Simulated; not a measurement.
Input:

End structure of a slab of composition MoS2 (6 atoms a cell, 9.2 Å from the lowest to the highest atom), a constructed model, named by its composition alone, at the in-plane lattice given:

```xyz
6
Lattice="3.1610 0.0000 0.0000 -1.5805 2.7375 0.0000 0.0000 0.0000 27.0000" Properties=species:S:1:pos:R:3 pbc="T T T"
Mo     1.5805     0.9125     9.5184
S      0.0000     1.8250     7.9522
S      0.0000     1.8250    11.0808
Mo     0.0000     1.8250    15.5570
S      3.1610     0.0000    13.9930
S      3.1610     0.0000    17.1221
```

Slab: 6 atoms; k 9x9x1, smearing 0.025 eV, dipole-corrected; all atoms relaxed; held to the start's symmetry, so lower structures may exist; no spin, no spin-orbit, no U.

Problem. What is the computed highest filled level below the top vacuum level (PBE with D3(BJ) dispersion run with an electronic-structure code)?

Solution. 5.35 eV

Problem. What gap of the slab on its k-mesh does PBE with D3(BJ) dispersion give?

Solution. 1.16 eV
